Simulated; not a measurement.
Consider LiH in the rock salt structure (space group Fm-3m, No. 225).

```xyz
2
Lattice="0.0000 2.0036 2.0036 2.0036 0.0000 2.0036 2.0036 2.0036 0.0000" Properties=species:S:1:pos:R:3 pbc="T T T"
H      0.0000     0.0000     0.0000
Li     2.0036     2.0036     2.0036
```

Cartesian axes are those of the cell as printed.

All numbers come from DFT with PBE, PAW potentials and a 420 eV plane-wave cutoff, spin-orbit coupling left out.

Free-standing slabs (2 atom(s) a layer) normal to the z axis with 15 Å of vacuum; in-plane cell held at bulk.

One change was made to it. Results:

```csv
quantity,base,after
smallest direct gap,2.98 eV,2.81 eV
band gap,2.98 eV,2.36 eV
gap character,–,"indirect, M → Γ"
```

What was done to the base?
A. 1 layer
B. 6 layers
C. 7 layers
D. 5 layers

D, 5 layers. For comparison, the smallest direct gap in the other runs: 7 layers gives 2.68 eV; 6 layers gives 2.73 eV; 1 layer gives 4.78 eV.

Stability against distortions was not tested. k-point labels follow each cell's own Brillouin zone.
